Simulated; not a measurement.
Surface dipole of O on the unreconstructed (110) surface of bcc W against coverage, at the site 'hollow W-W-W', the lowest in the largest cell among the sites where it stayed whole and in place in three cells or more (slabs this thin don't tell apart sites within some 0.05 eV). Each cell holds one O; the change of the work function counts from the clean slab in the same cell, the adsorption energy from ½ O2(g) (no zero-point or thermal terms).

The numbers are results of PBE (plane waves to 420 eV, PAW), not measurements.

Slabs of 4 planes (6.6 Å), the lower half held, dipole-corrected, Fermi-Dirac smearing 0.1 eV, no spin-orbit coupling.

| area an adsorbate A (Å²) | k-mesh | Δφ (eV) | E_ads (eV) | height (Å) | moment of the cell (μB) |
|---|---|---|---|---|---|
| 64.5 | 4x4 | 0.02 | -4.08 | 1.22 | no spin |
| 28.7 | 6x6 | -0.05 | -4.16 | 1.20 | no spin |
| 14.3 | 6x12 | 0.24 | -4.15 | 1.18 | no spin |
| 7.2 | 12x12 | 1.50 | -3.88 | 1.20 | no spin |

Question: Work out the dipole that each adsorbate adds along the outward normal, from the Helmholtz relation, and say how it changes with coverage.

Answer: A sheet of dipoles p at n = 1/A per area shifts the vacuum level, Δφ = −e n p/ε₀, so p = −ε₀ A Δφ/e with ε₀ = 0.005526 e/(V·Å) and 1 e·Å = 4.803 D. A = 64.5 Å²: p = -0.007 e·Å = -0.03 D. A = 28.7 Å²: p = 0.008 e·Å = 0.04 D. A = 14.3 Å²: p = -0.019 e·Å = -0.09 D. A = 7.2 Å²: p = -0.060 e·Å = -0.29 D. At the lowest coverage it is too small to have a sign that means much; in the densest layer it is -0.29 D.

Topping's model of dipoles that weaken each other is not fitted: it wants three cells n × n with a clear dipole that keeps its sign and shrinks with coverage.

Binding. From the thinnest to the densest layer E_ads moves by 0.20 eV: binding is weaker in the densest layer, and the rows between don't fall in order. The k-meshes are equally dense in all cells, but the slabs are thin, which leaves some hundredths of an eV open.
